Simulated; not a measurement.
Adsorption energy and surface dipole of F on the 1x1 (110) surface of IrAl (cut with top plane Al + Ir), one in a 1x1 cell, started at the site 'hollow Al-Ir-Ir', worked from the runs' numbers; total energies count from the potentials' own zero.

Host crystal: IrAl, a metal or without a clear band gap (PBE).

Level of theory: PBE (plane waves to 420 eV, PAW).

Set-up: 9 atoms, 6.6 Å thick at the start under the adsorbate (thin: gaps and levels are the slab's own); mesh 10x8x1; 0.1 eV smearing; dipole correction on; 4 atoms held, the rest relaxed; start symmetry kept, larger cells not searched; no spin, no spin-orbit, no U, no dispersion correction. At the end it is bonded to Al. In PBE this state lies 0.03 eV over the lowest of the starts that converged ('hollow Al-Al-Ir').

```tsv
quantity	value
slab with the adsorbate	-50704.396 eV
clean slab, same cell and mesh	-49895.636 eV
reference, ½ F2(g)	-805.593 eV
area of the cell	12.86 Å²
change of the step from the bottom to the top vacuum level	2.390 eV
```

Question: What is the adsorption energy against this reference?

Answer: E(slab + adsorbate) − E(slab) − E(reference) = -3.17 eV, so in this state the adsorbate is more stable than in the reference, at a coverage of 7.78 a nm².

Question: What dipole does adsorption add to the slab along the outward normal (Helmholtz relation, ε₀ = 0.005526 e/(V·Å))?

Answer: p = −ε₀·A·ΔV = -0.170 e·Å = -0.82 D; its negative end points to the vacuum, which raises the vacuum level.
